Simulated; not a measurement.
Seebeck coefficient (μV/K, mean over directions) of n-type RbCl (Fm-3m) against carrier density, PBEsol, rigid bands run with an electronic-structure code. Computed gap 4.90 eV; densities at which minority carriers matter at this gap, or further valleys turn the trend, are left out. Conductivity mass 0.43 mₑ (harmonic mean over directions), N_c = 6.9e18 cm⁻³ at 300 K.

```tsv
electron density	300 K	500 K
1e16 cm⁻³	(withheld)	-845
1e17 cm⁻³	-579	(withheld)
1e18 cm⁻³	-382	-448
3e18 cm⁻³	-290	-355
1e19 cm⁻³	-193	-255
3e19 cm⁻³	-117	-170
1e20 cm⁻³	-59	-94
3e20 cm⁻³	-30	(withheld)
1e21 cm⁻³	-14	-24
```

### Question
What belongs in the gaps?

### Answer

- 1e16 cm⁻³, 300 K: -778
- 1e17 cm⁻³, 500 K: -646
- 3e20 cm⁻³, 500 K: -49

Rigid bands with a gap fixed in temperature, one relaxation time for all states, no polarons or phonon drag, and whether or not such doping can be reached. Spin-orbit coupling is left out.
